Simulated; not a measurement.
PbTiO3, response to strain

Take PbTiO3 in the cubic perovskite structure (space group Pm-3m, No. 221; a = 3.936 Å) as the base. Axes: x, y, z lie along the cube axes.

Strains are applied to the cell and any free atomic positions relax; under biaxial strain the out-of-plane vector relaxes too.

Method: plane-wave PAW DFT at the r2SCAN level (unnamed code 500 eV), no SOC, earlier PAW set.

### Question
Only one of these has a direct gap. Which?
A. biaxial strain −0.87 %, plane normal [001], relaxed out of plane
B. strain tensor (xx, yy, zz, yz, xz, xy) = (+0.65, −1.74, +0.44, +0.25, −0.34, +0.67) %
C. biaxial strain −3.22 %, plane normal [110], relaxed out of plane

### Answer
C, biaxial strain −3.22 %, plane normal [110], relaxed out of plane. Computed: biaxial strain −3.22 %, plane normal [110], relaxed out of plane: direct at Z; strain tensor (xx, yy, zz, yz, xz, xy) = (+0.65, −1.74, +0.44, +0.25, −0.34, +0.67) %: indirect, Y → Γ; biaxial strain −0.87 %, plane normal [001], relaxed out of plane: indirect, X → Γ

With Pb present, leaving out spin-orbit coupling can change the band edges. No phonon test of stability was made. The final runs are not spin-polarised. Many cubic perovskites are stable only at high temperature; tilts and polar distortions were not tested. This is not the structure that PbTiO3 has at room temperature and ambient pressure. k-point labels follow each cell's own Brillouin zone.
